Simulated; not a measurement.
An input (PBE, no spin-orbit coupling):

Input:
```yaml
crystal:
  lattice:
    - [0, 3.3090249749, 3.3090249749]
    - [3.3090249749, 0, 3.3090249749]
    - [3.3090249749, 3.3090249749, 0]
  atoms:
    - { symbol: Te, position: [0.75, 0.75, 0.75] }
    - { symbol: Cd, position: [0, 0, 0] }
basis: { ecutwfc: 420, ecutrho_ratio: 4, xc_grid: 2, fft_grid_basis: typed }
kpoints: { mp_grid: { grid: [20, 20, 20] } }
hamiltonian:
  xc: pbe
  dispersion: none
  pseudopotentials: { kind: paw }
total_charge: 0.036233
scf: { occupations: { method: fermi_dirac, width: 0.0259 }, convergence: { dr2_threshold: 0.0000000002 } }
relax: { f_tol: 0.005, max_steps: 30 }
output: { forces: true, stress: true }
checkpoint: { write: state.ck, write_every: 1000 }
```

### Question
Which set-up lines will the program print for symmetry, k-points, plane waves at Γ and bands?

### Answer
Space group F-43m (ITA 216) with 24 operations, k-points 256 of 8000, 1411 plane waves at Γ, 22 bands.

Charged cell with a jellium background: band edges are those of the host's band count, and energies are not comparable with the neutral cell. No symmetry-breaking start was tried, so stability is untested.
